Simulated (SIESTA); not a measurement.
Input and output of a self-consistent single point for Sr₃P₂ (Pm-3m, 5 atoms in the cell) (SIESTA).

Method: GGA PBEsol, numerical atomic orbitals DZP, PseudoDojo PBEsol standard norm-conserving potentials (rewritten from UPF to PSML) (SIESTA).

The change in words: lattice scaled by 0.98. Reference geometry:
```
CELL_PARAMETERS angstrom
      5.67000     0.00000     0.00000
      0.00000     5.67000     0.00000
      0.00000     0.00000     5.67000
ATOMIC_POSITIONS crystal
  Sr 0.00000 0.50000 0.50000
  Sr 0.50000 0.00000 0.50000
  Sr 0.50000 0.50000 0.00000
  P  0.00000 0.00000 0.00000
  P  0.50000 0.50000 0.50000
```

Reference input (self-consistent single point, DFT, GGA PBEsol, numerical atomic orbitals DZP, PseudoDojo PBEsol standard norm-conserving potentials (rewritten from UPF to PSML)): XC.functional = GGA; XC.authors = PBEsol; potentials = PseudoDojo PBEsol standard; PAO.BasisSize = DZP; PAO.EnergyShift = 0.01 Ry; MeshCutoff = 350 Ry; kgrid.MonkhorstPack = 6 6 6; OccupationFunction = FD; ElectronicTemperature = 0.136 eV; MaxSCFIterations = 150; SCF.Mixer.Method = Broyden; SCF.Mixer.Weight = 0.2. This run's input differs from it in these lines:

```diff
@@ -12,5 +12,5 @@
 %block LatticeVectors
-    10.714747127    0.000000000    0.000000000
-     0.000000000   10.714747127    0.000000000
-     0.000000000    0.000000000   10.714747127
+    10.500452184    0.000000000    0.000000000
+     0.000000000   10.500452184    0.000000000
+     0.000000000    0.000000000   10.500452184
 %endblock LatticeVectors
@@ -18,7 +18,7 @@
 %block AtomicCoordinatesAndAtomicSpecies
-     0.000000000    5.357373563    5.357373563  1
-     5.357373563    0.000000000    5.357373563  1
-     5.357373563    5.357373563    0.000000000  1
+     0.000000000    5.250226092    5.250226092  1
+     5.250226092    0.000000000    5.250226092  1
+     5.250226092    5.250226092    0.000000000  1
      0.000000000    0.000000000    0.000000000  2
-     5.357373563    5.357373563    5.357373563  2
+     5.250226092    5.250226092    5.250226092  2
 %endblock AtomicCoordinatesAndAtomicSpecies
```

The program printed (abridged):

```
        iscf     Eharris(eV)        E_KS(eV)     FreeEng(eV)     dDmax    Ef(eV) dHmax(eV)
   scf:    1    -3144.185976    -3161.981217    -3161.985747  1.642500 -4.483167  6.388952
   scf:    2    -3166.068771    -3164.242442    -3164.251457  0.187926 -4.135506  3.655239
   scf:    3    -3165.517969    -3165.138912    -3165.150942  0.187168 -3.768039  0.652779
   scf:    4    -3165.164385    -3165.152831    -3165.164687  0.012307 -3.794072  0.484661
   scf:    5    -3165.169047    -3165.161983    -3165.174217  0.025495 -3.795258  0.102317
   [... 7 lines left out ...]
   scf:   13    -3165.162349    -3165.162350    -3165.174647  0.000041 -3.797003  0.000202
   scf:   14    -3165.162349    -3165.162349    -3165.174647  0.000022 -3.796995  0.000142
   scf:   15    -3165.162349    -3165.162349    -3165.174647  0.000011 -3.796990  0.000102
   scf:   16    -3165.162349    -3165.162349    -3165.174647  0.000004 -3.796987  0.000077
SCF Convergence by DM+H criterion
max |DM_out - DM_in|         :     0.0000036612
max |H_out - H_in|      (eV) :     0.0000773067
SCF cycle converged after 16 iterations

Using DM_out to compute the final energy and forces

siesta: E_KS(eV) =            -3165.1623

siesta: E_KS - E_eggbox =     -3165.1623

siesta: Atomic forces (eV/Ang):
     1    0.000000   -0.000000    0.000000
     2   -0.000000    0.000000    0.000000
     3   -0.000000   -0.000000   -0.000000
     4    0.000000    0.000000    0.000000
     5   -0.000000    0.000000    0.000000
   Tot    0.000000   -0.000000   -0.000000
   Max    0.000000
   Res    0.000000    sqrt( Sum f_i^2 / 3N )
   Max    0.000000    constrained

Stress tensor Voigt[x,y,z,yz,xz,xy] (kbar):      -64.08      -64.08      -64.08        0.00        0.00       -0.00
   [... lines left out ...]
siesta: FreeEng =     -3165.174647
   [... lines left out ...]
siesta:    -0.039996   -0.000000    0.000000
siesta:    -0.000000   -0.039996    0.000000
siesta:     0.000000    0.000000   -0.039996

siesta: Cell volume =        171.564490 Ang**3

siesta: Pressure (static):
siesta:                Solid            Molecule  Units
siesta:           0.00043561          0.00043561  Ry/Bohr**3
siesta:           0.03999596          0.03999596  eV/Ang**3
siesta:          64.08058495         64.08058495  kBar
```

The run converged in 16 iterations. Against the reference run the free energy rises by 63.1 meV/atom and the pressure goes from 3.15 to 6.41 GPa.

The starting cell comes from a database of computed structures (which also holds hypothetical and non-ambient phases and stackings), without a prior relaxation at this level. For this run, on top of that: lattice scaled by 0.98. Values carry the incompleteness of an atom-centred basis. With a pressure of about 6 GPa the cell is away from its equilibrium volume at this level. The run gives no clean gap (levels at the Fermi energy touch, overlap or are partly filled at this smearing), which alone does not show that the compound is a metal.

Cost on one core of a shared machine: roughly 40 s.
